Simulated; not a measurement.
Surface: alpha-Al2O3(0001), fully hydroxylated, (sqrt3 x sqrt3)R30 cell, 3 oxygen layers, lowest OH layer fixed; cell 8.3 x 8.3 Å at 120°; about 4 Å thick over the host's atoms, 18 atoms held. Method: PBE-D3(BJ) (plane waves to 420 eV, PAW). Sampling: 1x1x1 k points. The slab states were run without spin polarisation. A thicker slab, a larger cell or a denser mesh can move such energies by a tenth of an eV or more. Barriers come from a climbing-image nudged elastic band between relaxed ends, or a saddle search from its top (force threshold 0.05 eV/Å), without zero-point or thermal terms. The saddle order is not shown. The ends were relaxed from one prepared geometry each.

Consider this step: H2O attacks the fragment of BF3 (twice exchanged) and HF forms, starting from the surface left by an earlier step (the surface fragment of BF3 exchanges a second ligand with a neighbouring O-H group), after HF has left.

Start:

```csv
atom,x (Å),y (Å),z (Å)
O(1),-1.976,2.824,6.362
O(3),-3.839,4.171,6.260
O(6),-1.596,5.400,6.094
O(7),-4.092,1.246,6.151
Al(13),-2.378,4.163,4.882
H(54),-1.833,5.581,7.031
H(55),-4.697,2.014,6.112
B(a0),-3.047,3.379,7.023
F(a1),-3.250,3.220,8.349
O(c0),-2.637,6.182,8.519
H(c1),-2.994,5.409,8.988
H(c2),-3.395,6.528,7.996
```

End:

```csv
atom,x (Å),y (Å),z (Å)
O(1),-2.010,2.828,6.392
O(3),-3.846,4.189,6.238
O(6),-1.579,5.404,6.164
O(7),-4.098,1.267,6.125
Al(13),-2.382,4.165,4.878
H(54),-1.442,4.955,7.010
H(55),-4.721,2.020,6.046
B(a0),-3.138,3.333,7.014
F(a1),-5.431,1.295,8.724
O(c0),-3.453,3.063,8.349
H(c1),-4.597,1.716,8.498
H(c2),-4.101,3.716,8.664
```

Give the geometry at the top of the path.


```csv
atom,x (Å),y (Å),z (Å)
O(1),-2.02,2.83,6.48
O(3),-3.88,4.17,6.23
O(6),-1.58,5.42,6.12
O(7),-4.11,1.22,6.11
Al(13),-2.39,4.17,4.87
H(54),-1.43,5.02,7.00
H(55),-4.67,2.01,6.14
B(a0),-3.04,3.53,7.10
F(a1),-3.91,2.59,8.33
O(c0),-2.64,4.37,8.38
H(c1),-3.35,3.50,8.82
H(c2),-3.16,5.20,8.32
```
It lies 1.48 eV over the start.
